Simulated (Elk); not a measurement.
# Several settings converged on C (R-3m, 2 atoms in the cell)

```yaml
crystal:
  lattice:
    - [0.00000, 1.79242, 1.79242]
    - [1.79242, 0.00000, 1.79242]
    - [1.79242, 1.79242, 0.00000]
  atoms:
    - { symbol: C, position: [0.00805, 0.00805, 0.00805] }
    - { symbol: C, position: [0.25000, 0.25000, 0.25000] }
```

Base method: PBE, all-electron FP-LAPW, Elk's shipped species files, default APW+lo basis in Elk.

Base settings: xctype = 20; swidth = 0.000367493 Ha; ngridk = 4 4 4; maxscl = 100.

**The density cutoff**

The mesh stays at the base's, so the ladder's end is converged at best in this setting alone.

Only quantities that move along the ladder and can be compared are tabulated.

| gmaxvr | free energy less the last step's (meV/atom) |
|---|---|
| 9.9 1/bohr | -11.63 |
| 11.1 1/bohr | -2.49 |
| 12.1 1/bohr | -1.69 |
| 15.7 1/bohr | -0.13 |
| 17.2 1/bohr | -0.07 |
| 19.8 1/bohr | 0.00 |

Coarsest gmaxvr that holds the free energy within 5 meV/atom of the last step, with all finer ones: 11.1 1/bohr; the step before is off by 12 meV/atom.

**The setting lmaxapw**

The mesh stays at the base's, so the ladder's end is converged at best in this setting alone.

Only quantities that move along the ladder and can be compared are tabulated.

```csv
lmaxapw,free energy less the last step's (meV/atom)
6,-3.33
7,-0.75
9,-0.02
10,0.00
12,0.00
14,0.00
```

Coarsest lmaxapw that holds the free energy within 1 meV/atom of the last step, with all finer ones: 7; the step before is off by 3.3 meV/atom.

On the base run: the starting cell has typed, rounded lattice constants, without a prior relaxation at this level. Its lattice was rescaled by up to half a per cent. One atom was moved a little off its site on purpose. Values depend on the basis (sphere radii, cutoffs, local orbitals), which need not be converged.

Left out of this page: 2 runs of the series outside the window shown, repeating another row's setting, or not comparable.
